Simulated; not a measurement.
Unnamed-code run on Fe3Ge (P4mm, 4 atoms in the cell): self-consistent single point.

Method of the run: PBEsol, default PAW files made with PBE (plane waves; the unnamed code).

```yaml
crystal:
  lattice:
    - [3.64952, 0.00000, 0.00000]
    - [0.00000, 3.64952, 0.00000]
    - [0.00000, 0.00000, 3.64952]
  atoms:
    - { symbol: Fe, position: [0.01370, 0.50000, 0.50000], spin: 4.0 }
    - { symbol: Fe, position: [0.50000, 0.00000, 0.50000], spin: 4.0 }
    - { symbol: Fe, position: [0.50000, 0.50000, 0.00000], spin: 4.0 }
    - { symbol: Ge, position: [0.00000, 0.00000, 0.00000] }
```
(The spins are starting values, not results.)

Reference input (self-consistent single point, DFT, PBEsol, plane waves, default PAW files made with PBE): basis.ecutwfc = 420 eV; kpoints.mp_grid.grid = 7 7 7; hamiltonian.xc = pbesol; hamiltonian.pseudopotentials = {kind: paw} (the program's default PAW files); magnetization.spin_polarized = true; scf.occupations.method = gaussian; scf.occupations.width = 0.1 eV. This run's input differs from it in these lines:

Unnamed-code input:
```diff
@@ -13,3 +13,3 @@
 kpoints:
-  mp_grid: { grid: [7, 7, 7] }
+  mp_grid: { grid: [12, 12, 12] }
 hamiltonian:
@@ -20,3 +20,3 @@
 scf:
-  occupations: { method: gaussian, width: 0.1 eV }
+  occupations: { method: gaussian, width: 0.01 eV }
 output:
```

Output (repeated stretches shortened):

```
SCF iter   1: F=—  HF=-17600.791740 eV  |F-HF|=—  |Δ(HF+E_count)|=         —  Δρ=1.81e-1 (↑1.81e-1 ↓1.01e-1)  dr2=3.16e0  dr2_m=8.39e0  M=6.732 μB ∫|m|=7.100 μB  β_m=0.30  ethr=3.10e-3  ⟨swp⟩=6.0  Hψ=62628  notcnv=0  defer=1
Mixer restart at iter 1: flushing history
all-band conjugate gradients solve this SCF's bands
preconditioner: auto → Kerker (q_TF=auto, 2.841 Å⁻¹)
   [... lines left out ...]
SCF iter  13: F=—  HF=-17600.463432 eV  |F-HF|=—  |Δ(HF+E_count)|=   4.12e-8  Δρ=5.15e-6 (↑3.27e-6 ↓5.15e-6)  dr2=3.53e-8  dr2_m=1.13e-9  M=6.380 μB ∫|m|=6.849 μB  β_m=0.93  ethr=1.45e-10  ⟨swp⟩=2.1  Hψ=23239  notcnv=0  defer=2130
SCF iter  14: F=-17600.463432 eV  HF=-17600.463432 eV  |F-HF|=6.01e-8  |Δ(HF+E_count)|=   1.06e-8  Δρ=8.44e-6 (↑3.22e-6 ↓8.44e-6)  dr2=6.48e-8  dr2_m=3.62e-9  M=6.380 μB ∫|m|=6.849 μB  ethr=5.70e-11  ⟨swp⟩=7.2  Hψ=72602  notcnv=0
SCF 1 converged in 14 iterations: F = -17600.463432 eV  dr2 = 6.48e-8
Magnetization: 6.3797 μB (34.1899 up, 27.8101 down)
Absolute magnetization: 6.8510 μB (∫|ρ↑−ρ↓|, with the PAW one-centre terms)
Spin contamination: 0.1112 ħ² per cell (⟨S²⟩ above its minimum at these occupations)
Per-site moments (μB) at R_I (Å): [(2.179710675867841, 1.0500147276888123), (2.1842805419481617, 1.0500147276888123), (2.184280541948163, 1.0500147276888123), (-0.1158369933932768, 1.0644970569182264)]
Free energy (F): -17600.463432 eV
Internal energy: -17600.463242 eV  (E = F + TS)
E sigma→0 (E₀):  -17600.463337 eV
Entropy (-TS):   -0.000190 eV (-0.048 meV/atom)
Fermi energy:    17.847998 eV
--- Forces (eV/Å), atoms counted from 1 ---
  atom   1  Fe    -0.26333349     0.00000000     0.00000000
  atom   2  Fe     0.14961127     0.00000000     0.00000000
   [... lines left out ...]
  atom   4  Ge    -0.03587008    -0.00000000     0.00000000
--- Stress (GPa, compression-positive) ---
      -10.182614      -0.000000       0.000000
       -0.000000     -10.106938       0.000000
        0.000000       0.000000     -10.106938
  P = ⅓ Tr σ = -10.1322 GPa (-101.322 kbar)
  The stress holds the Pulay correction. Without it, at fixed plane waves, as pw.x and ABINIT print it: P = -10.2150 GPa
```

The run converged in 14 iterations. Against the reference run the free energy goes up by 1.5 meV/atom, the pressure moves little (-10.20 to -10.13 GPa), the largest force hardly changes (0.261 to 0.263 eV/Å) and the size of the net moment stays at 1.59 μB/atom.

The starting cell comes from a database of computed structures (which also holds hypothetical and non-ambient phases and stackings), without a prior relaxation at this level. Its lattice was rescaled by up to half a per cent. One atom was moved a little off its site on purpose. The magnetic order is the one reached from the typed start; others were not searched systematically. With a pressure of about -10 GPa the cell is away from its equilibrium volume at this level. The unnamed code's pressure includes its estimate of the finite-basis (Pulay) stress.

Cost on one core of a shared machine: roughly 90 s.
